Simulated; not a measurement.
# InP: energy against strain

InP (zinc blende, F-43m, 26.457 Å³/atom at rest) under an equal strain ε in the (111) plane with the normal axis free, as in a coherent film. PBE in a plane-wave DFT program (PAW, default set), 420 eV, 10×10×10 Γ-centred mesh, Fermi-Dirac smearing 0.05 eV; ions are relaxed within the symmetry of each cell.

Here s stands for strain and y for E less E0.

| strain (%) | E less E0 (meV/atom) |
|---|---|
| -2.50 | ? |
| -1.25 | 3.40 |
| -0.83 | 1.48 |
| -0.42 | 0.37 |
| 0.00 | 0.00 |
| 0.42 | 0.38 |
| 0.83 | 1.45 |
| 1.25 | 3.26 |

Q: Fit y against s with a parabola, and predict the withheld value at s = -2.50.

A: Least squares gives y = -0.001 - 0.0403·s + 2.1316·s². Residuals (row less fit): 0.020, -0.021, -0.022, 0.001, 0.022, 0.016, -0.019; standard error 0.025 (degrees of freedom: 4). Twice the quadratic coefficient over the volume, 2 × 2.1316 meV × 10⁴ × 0.1602 / 26.457 Å³, is twice the biaxial elastic modulus of this plane = 258 ± 1.9 GPa. At the withheld row, y = -0.001 - 0.0403 × (-2.50) + 2.1316 × (-2.50)² = 13.422 meV/atom. The calculation gives 13.91 meV/atom, 0.488 meV/atom above the prediction (3.5 % of the range of y in the table). The row lies outside the fitted rows, so this is an extrapolation. From the scatter of the fitted rows alone, a prediction at this place has a standard error of 0.094 meV/atom, so the miss is 5.2 times that.

One order more, fitted to all 13 runs of the series, follows each within 0.01, so the miss is the next term of a smooth law. Rows are the converged runs of the series near zero and its far end; series whose fitted rows scatter by over a few per cent of the range, as at a crossing or softening among them, aren't shown in this form. Most that stay on the fit to the last digits aren't either.
